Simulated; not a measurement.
# Al2CdS4: response to strain

The reference is Al2CdS4 (space group I-4, No. 82).

```
Al2CdS4
1.0
   -2.76063     2.76063     5.07689
    2.76063    -2.76063     5.07689
    2.76063     2.76063    -5.07689
Al Cd S
2 1 4
Cartesian
  0.00000   0.00000   5.07689
  2.76063   0.00000   2.53844
  0.00000   0.00000   0.00000
  4.01891   1.48044   1.38130
 -1.25828   1.28019   6.45819
  1.48044   1.50236  -1.38130
  1.28019   1.25828   3.69559
```

Cartesian axes are those of the cell as printed.

Strains are applied to the cell and any free atomic positions relax.

Computed with Kohn–Sham DFT with the PBEsol functional, run with PAW and 420 eV plane waves, no SOC.

Notes on the quantities. pressure: mean of the normal stresses, compression positive.

| variant | band gap | largest internal atomic displacement | pressure | shortest interatomic distance |
|---|---|---|---|---|
| base | 2.82 eV | – | 0.00 GPa | 2.261 Å |
| uniaxial strain ε_zz = −3.00 % | 2.87 eV | 0.033 Å | 1.32 GPa | 2.252 Å |
| uniaxial strain ε_zz = −2.25 % | 2.86 eV | 0.025 Å | 0.97 GPa | 2.255 Å |
| uniaxial strain ε_zz = −1.50 % | 2.85 eV | 0.017 Å | 0.64 GPa | 2.257 Å |
| uniaxial strain ε_zz = −0.75 % | 2.84 eV | – | 0.31 GPa | 2.259 Å |

Whether these cells are dynamically stable was not tested.
